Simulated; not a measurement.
Response to strain in TlCl

Take TlCl in the CsCl type structure (space group Pm-3m, No. 221) as the base.

```
TlCl
1.0
    3.76921     0.00000     0.00000
    0.00000     3.76921     0.00000
    0.00000     0.00000     3.76921
Tl Cl
1 1
Direct
  0.00000   0.00000   0.00000
  0.50000   0.50000   0.50000
```

Cartesian axes are those of the cell as printed.

Strains are applied to the cell and any free atomic positions relax; under biaxial strain the out-of-plane vector relaxes too.

All numbers come from PBEsol, spin-orbit coupling left out.

| biaxial strain, plane normal [001], relaxed out of plane (%) | band gap (eV) |
|---|---|
| -3 | 1.48 |
| -2.5 | 1.54 |
| -2 | 1.59 |
| -1.5 | 1.65 |
| -1 | 1.70 |
| -0.5 | ? |
| 0 | 1.79 |

Fit E_g = E₀ + Dε (ε in %) to the rows shown and predict the withheld row.

Least squares on the printed values gives E₀ = 1.80 eV, D = 104 meV per % of strain (largest residual 0.01 eV); this predicts 1.75 eV, and the run gives 1.75 eV, in agreement.

Spin-orbit coupling, missing from the scalar runs, can matter with Tl. Stability against distortions was not tested.
